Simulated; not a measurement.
Consider Ni in the fcc (Cu type) structure (space group Fm-3m, No. 225; a = 3.521 Å; ferromagnetic; relaxed with 0.1 eV smearing). Axes: x, y, z lie along the cube axes.

All numbers come from PBE (plane waves to 420 eV, PAW, spin-orbit coupling left out).

Before the change:

Largest site moment: 0.67 μB

One thing is altered: the cell is compressed by 2.10 % along z with no lateral relaxation, atoms relaxed at fixed cell.

### Question
How does this affect the stress?

### Answer
The stress (xx, yy, zz, yz, xz, xy; compression positive) amounts to (3.6, 3.6, 6.1, 0.0, 0.0, 0.0) GPa.

### Question
Predict the new energy relative to the base.

### Answer
The energy rises by 4.3 meV/atom.

### Question
What happens to the largest site moment?

### Answer
The largest site moment is nearly the same (0.67 μB against 0.66 μB).

Other magnetic orders, which the real material may have, were not ruled out. The cells carry an imposed strain or load. Stability against distortions was not tested.

The program is an electronic-structure code.
